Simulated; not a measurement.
Take Sb (space group R-3m, No. 166; relaxed with 0.1 eV smearing) as the base.

```xyz
2
Lattice="2.1598 1.2470 3.6745 -2.1598 1.2470 3.6745 0.0000 -2.4940 3.6745" Properties=species:S:1:pos:R:3 pbc="T T T"
Sb     0.0000     0.0000     2.6098
Sb     0.0000     0.0000     8.4136
```

Calculations: PBE-D3(BJ)/PAW, no spin-orbit coupling.

Base values:

| Property | Value |
|---|---|
| Pressure | 0.0 GPa |
| Band gap | zero |

Modification: the cell is scaled by 0.9564 in all directions; the atoms relax in the strained cell.

Q: How does this affect the pressure?

A: The pressure (mean of the normal stresses, compression positive) goes from zero to 7.7 GPa.

Q: Estimate the effect on the largest internal atomic displacement.

A: The largest internal atomic displacement is 0.139 Å.

Q: How does this affect the energy relative to the base?

A: The energy grows by 80 meV/atom.

Q: How does this affect the band gap?

A: The band gap is still zero.

Spin-orbit coupling, missing from the scalar runs, can matter with Sb. Stability against distortions was not tested.
